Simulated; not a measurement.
Seebeck coefficient (μV/K, mean over directions) of p-type BaS (Fm-3m) against carrier density, PBEsol, rigid bands. Computed gap 2.04 eV; densities at which minority carriers matter at this gap, or further valleys turn the trend, are left out. Conductivity mass 0.83 mₑ (harmonic mean over directions), N_v = 1.2e20 cm⁻³ at 300 K.

| hole density | 300 K | 500 K |
|---|---|---|
| 1e16 cm⁻³ | ? | 1158 |
| 1e17 cm⁻³ | 852 | 959 |
| 1e18 cm⁻³ | 654 | 761 |
| 3e18 cm⁻³ | 560 | 666 |
| 1e19 cm⁻³ | 457 | 563 |
| 3e19 cm⁻³ | ? | 469 |
| 1e20 cm⁻³ | ? | 369 |
| 3e20 cm⁻³ | 197 | 282 |
| 1e21 cm⁻³ | 140 | 197 |

Question: Fill in the missing entries.

Answer: 
- 1e16 cm⁻³, 300 K: 1051
- 3e19 cm⁻³, 300 K: 365
- 1e20 cm⁻³, 300 K: 270

Rigid bands with a gap fixed in temperature, one relaxation time for all states, no polarons or phonon drag, and whether or not such doping can be reached. Spin-orbit coupling is left out; where it splits the top of the valence band, N_v and the p-type Seebeck coefficient come out somewhat high without it.

Formula and space group known from diffraction (Crystallography Open Database), not checked to be the room-temperature form: BaS (Fm-3m).
